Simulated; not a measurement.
DFT, r2SCAN, plane waves, the program's default PAW files: YN, long cell, atoms displaced (from the phase in space group 225, mp-2114) (N8Y8), 16 atoms. Basis and mesh were picked for this test and aren't claimed converged.

* **cell**: 3.46, 3.46, 27.70 Å; 60, 60, 60°
* **distance to the nearest atom**: 2.34 to 2.44 Å
* **task**: single point
* **k mesh**: 6×6×1
* **hamiltonian.xc**: r2scan
* **kind of files**: paw
* **scf.occupations.method**: gaussian
* **scf.occupations.width**: 0.05 eV
* **scf.initial_density.chi_scale**: 0.1
* **output.forces**: true
* **binding of workers (--pin)**: off
* **k-point pools (--kpoint-pools)**: 1
* **memory maximum (--max-ram)**: 8GiB
* **accuracy**: medium (default)
* **basis.precision**: auto (default)
* **basis.xc_grid**: 4 (default)
* **scf.eigensolver.kind**: auto (default)
* **scf.convergence.dr2_threshold**: 2.34826e-07 (default)
* **scf.lower_state_search**: light (default)
* **k-points after symmetry**: 20
* **bands at the start**: 80
* **electrons**: 128
* **plane waves at Γ**: 5987
* **cutoff (eV)**: 500
* **FFT grid**: 27×27×216
* **symmetry operations**: 1

Settings of this run: scf.mixing.algorithm = anderson, scf.mixing.preconditioner = auto, scf.mixing.ndim = 1, scf.algorithm = auto; 4 threads.

```tsv
iteration	dr2 (eV)	Hψ
1	9.20e0	5448
2	1.25e0	2603
3	5.47e-1	1968
4	1.90e-1	1502
5	7.66e-2	1737
6	2.96e-2	1590
7	1.18e-2	1395
8	4.71e-3	1395
9	1.90e-3	1419
10	7.73e-4	1395
11	3.17e-4	1395
12	1.31e-4	1395
13	5.45e-5	1395
14	2.28e-5	1395
15	9.61e-6	1395
16	4.07e-6	1395
17	1.73e-6	1395
18	7.40e-7	1395
19	3.18e-7	1395
20	1.37e-7	4046
```

It converged after 20 SCF iterations (all cycles of the run, searches included).

**Question.** Which change of one setting makes this cycle converge in far fewer steps?

**Answer.** Several could match; the one computed here: scf.mixing.ndim = not set (10 SCF iterations (all cycles of the run, searches included)) or scf.mixing.ndim = 16 (10 SCF iterations (all cycles of the run, searches included)) or scf.mixing.ndim = 4 (11 SCF iterations (all cycles of the run, searches included)), all else kept. The first change moves the result by: energy under 0.001 meV/atom, forces (largest component) 0.015 meV/Å. Counts are of single runs.

Keys are those of the program.
